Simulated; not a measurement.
# SrPb: element substitutions

The parent structure is SrPb (space group Cmcm, No. 63; a = 5.033 Å, b = 12.194 Å, c = 4.611 Å).

Each row replaces one element on all its sites; cell and atoms are relaxed.

Computed with PBEsol, no SOC.

| case | shortest interatomic distance | density |
|---|---|---|
| base | 5.845 bohr | 6.92 g/cm³ |
| Pb → Hg | 5.964 bohr | 7.49 g/cm³ |
| Sr → Li | 5.462 bohr | 7.83 g/cm³ |
| Pb → Bi | 6.417 bohr | 6.90 g/cm³ |
| Pb → Mo | 4.432 bohr | 5.40 g/cm³ |

No phonon test of stability was made. As relaxed here, SrHg, LiPb, SrBi and SrMo are hypothetical phases, not in the database extracts checked. The final runs are not spin-polarised. LiPb and SrMo changed shape or symmetry markedly on relaxing and may have left the parent's structure type. SrMo has a high density of states at the Fermi level and may be magnetic at this level.
